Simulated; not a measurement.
Impurities on the Si(h) site of 4H silicon carbide. The bounds on chemical potentials count only the phases computed here; "not settled" covers levels within 0.1 eV of a band edge and carriers that are partly localised.

Method: PBE, PAW (plane waves to 420 eV). Set-up: 96-site cell; 2×2×2 shifted k-points; host gap 2.23 eV; charged states image-corrected; no spin–orbit coupling; no Hubbard U; corrections pass 1 eV, so highly charged states may be off by several tenths; flagged in the runs: for some of the defects a doubtful potential alignment, a host whose relaxation on this sampling wasn't shown to rest.

| impurity | neighbours in the neutral state (Å) | moment (μB) | E_f of the neutral state (eV; limit and bounding phases) | levels above the VBM (eV) |
|---|---|---|---|---|
| Sb | C 2.07, C 2.07, C 2.08, C 2.08 | fractional | – | not settled |
| Ni | C 1.96, C 1.96, C 1.96, C 1.97 | 2.0 | 4.52 (C-rich, SiNi2 (Pnma)) | (+1/0) 0.33; (0/−1) 0.83; (−1/−2) 1.98 |
| B | C 1.76, C 1.77, C 1.77, C 1.77 | quenched | – | shallow acceptor |
| Ta | C 2.04, C 2.05, C 2.05, C 2.06 | 1.0 | 4.22 (C-rich, rock-salt TaC) | (+1/0) 1.92 |
| W | C 2.03, C 2.03, C 2.03, C 2.03 | 2.0 | 4.41 (C-rich, hexagonal WC) | (+2/+1) 0.72; (+1/0) 1.25; any others not settled |
| As | C 1.94, C 1.94, C 1.94, C 1.95 | fractional | – | not settled |
| Mn | C 1.95, C 1.95, C 1.95, C 1.96 | 3.0 | 2.82 (C-rich, Mn23C6 (Fm-3m)) | (+1/0) 1.02; (0/−1) 1.44; (−1/−2) 1.94 |

Deep levels: Ni, Ta, W, Mn. Shallow donors: none settled (Sb and As, the group-V candidates, stay open). Shallow acceptors: B. No level in the gap: none. Not decided here: Sb, As.
